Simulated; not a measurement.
# Step by step: surface energy of the Sb(0001) slab, the mean of its two faces

This concerns the surface energy of the Sb(0001) slab, the mean of its two faces. Reaction: 16 Sb (R-3m) → cell A.

A: a slab of Sb (R-3m) cut along (0001), 16 atoms, hexagonal cell of 4.32 Å (16.2 Å²), symmetry P-3m1 within 0.02 Å, 27.5 Å thick under 16 Å of vacuum, in-plane vectors held at the crystal's; planes from bottom to top: Sb × 16, in eight layers with no bond between them; all atoms within 0.5 Å of the crystal's sites, in a cell too small to show a reconstruction; spin state with PBE: run without spin.

The program with PAW potentials; structures come from PBE+D3(BJ) relaxations, nuclei static, no net charge. The program runs with its PAW set soft_1. Other levels take these structures. The lattices are those relaxed with PBE+D3(BJ), so at other levels the solids can be strained. A dispersion term (D3(BJ), or D4 for r2SCAN) was computed beside these levels and is taken off wherever the name lacks it. Space groups of crystals are read within 0.01 Å. The runs are scalar-relativistic, without spin-orbit coupling.

Total energies of the cells in eV, at zero smearing width. They compare only within one column; the weights balance every element.

```tsv
cell	atoms	weight	PBE
A: Sb(0001) slab	16	+1	-103752.77288
Sb (R-3m)	2	−8	-12969.12223
```

PBE: (-103752.77288) − 8 × (-12969.12223) = 0.2049 eV; dividing by 2 × 16.191 Å² and converting at 16.022 J/m² per eV/Å² gives 0.10 J/m².
